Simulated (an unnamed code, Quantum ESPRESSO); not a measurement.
Code comparison for SrMg₂Pd (Cmcm, 8 atoms in the cell)

Self-consistent single point.

```yaml
crystal:
  lattice:
    - [2.13073, -5.56448, 0.00000]
    - [2.13073, 5.56448, 0.00000]
    - [0.00000, 0.00000, 8.07499]
  atoms:
    - { symbol: Sr, position: [0.94784, 0.05216, 0.75000] }
    - { symbol: Sr, position: [0.05216, 0.94784, 0.25000] }
    - { symbol: Mg, position: [0.66771, 0.33229, 0.93966] }
    - { symbol: Mg, position: [0.33229, 0.66771, 0.06034] }
    - { symbol: Mg, position: [0.33229, 0.66771, 0.43966] }
    - { symbol: Mg, position: [0.66771, 0.33229, 0.56034] }
    - { symbol: Pd, position: [0.22880, 0.77120, 0.75000] }
    - { symbol: Pd, position: [0.77120, 0.22880, 0.25000] }
```

All programs got the same cell, k-point mesh and kind of occupations (in the unnamed code's words: kpoints.mp_grid.grid = 4 4 2; scf.occupations.method = gaussian; scf.occupations.width = 0.0037 Ry); potentials, basis and cutoffs are each program's usual ones.

```csv
code,model,pressure (GPa),largest force (eV/Å),cutoff
unnamed code,"PBEsol, PAW files made with PBE",1.76,0.219,30.9 Ry
Quantum ESPRESSO,"PBEsol, PseudoDojo standard norm-conserving (PBESOL) pseudopotentials",1.78,0.224,85 Ry
```

Size of the force on each atom (eV/Å):

```csv
code,Sr1,Sr2,Mg3,Mg4,Mg5,Mg6,Pd7,Pd8
unnamed code,0.054,0.054,0.219,0.219,0.219,0.219,0.084,0.084
Quantum ESPRESSO,0.054,0.054,0.224,0.224,0.224,0.224,0.086,0.086
```

The spread over the programs that give each value: pressure within 0.02 GPa; largest force within 0.005 eV/Å.

The starting cell comes from a database of computed structures (which also holds hypothetical and non-ambient phases and stackings), without a prior relaxation at this level. Its lattice was rescaled by a random factor within 2.5 % of one. On the unnamed code's run: Spin polarisation is off. Without a gap this mesh is coarse (it stands for a supercell whose shortest vector is 16 Å).

Why do the programs differ, and what cannot be compared?

Differences of this kind can come from the potentials, where these differ, and from what each basis and cutoff leave unconverged. The zero of total energies and Fermi levels follows the potentials and each program's conventions, so they are not compared here. The unnamed code's pressure is given at a fixed set of plane waves, as the other plane-wave codes print theirs. The unnamed code's smearing width was typed in Ry to four decimals, so it matches the others to a few per cent.

The unnamed code is a first-principles code.

Keys are those of the unnamed code.
